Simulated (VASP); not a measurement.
## PbSe: band gap against strain

PbSe (rock salt, Fm-3m, 29.974 Å³/atom and stress up to 0.11 GPa in the relaxed cell, cube axes along x, y and z) under an equal strain ε along x and y, with z held. PBE in VASP (plane waves, PAW), 480 eV, 10×10×10 Γ-centred mesh, Gaussian smearing 0.05 eV; ions are relaxed, or left where forces stay under 0.02 eV/Å, within the symmetry of each cell. Gaps are the smallest on the run's k-mesh, which can miss an edge that lies off it, without spin-orbit coupling; in all rows the valence edge lies at about 0.9 Å⁻¹ from Γ and the conduction edge at about 0.9 Å⁻¹ from Γ.

Here s stands for strain and Eg for gap.

| strain (%) | gap (eV) |
|---|---|
| 0.00 | 0.43 |
| 0.50 | 0.46 |
| 1.00 | 0.48 |
| 1.50 | 0.51 |
| 3.00 | ? |

Question: Fit Eg against s with a straight line, and predict the withheld value at s = 3.00.

Answer: Means: s 0.75000, Eg 0.470. About the means, the sum of products is 0.065000 and the sum of squares of s is 1.2500; the slope is their ratio. Least squares gives Eg = 0.431 + 0.0520·s. Residuals (row less fit): -0.001, 0.003, -0.003, 0.001; standard error 0.003 (degrees of freedom: 2). Over these rows the gap moves by 5.2 ± 0.3 eV per unit strain. At the withheld row, Eg = 0.431 + 0.0520 × 3.0 = 0.587 eV. The calculation gives 0.57 eV, 0.017 eV below the prediction (12.1 % of the range of Eg in the table). The row lies outside the fitted rows, so this is an extrapolation. The scatter of the fitted rows lies at the last printed digit.

With Pb, Bi, Tl or Hg spin-orbit coupling changes such a gap by tenths of an eV. Spin-orbit coupling is left out, which can shift this property for PbSe. Rows are the converged runs of the series near zero and its far end; series whose fitted rows scatter by over a few per cent of the range, as at a crossing or softening among them, aren't shown in this form, nor equations of state whose B0' disagrees with the runs' pressures. Most that stay on the fit to the last digits aren't either.
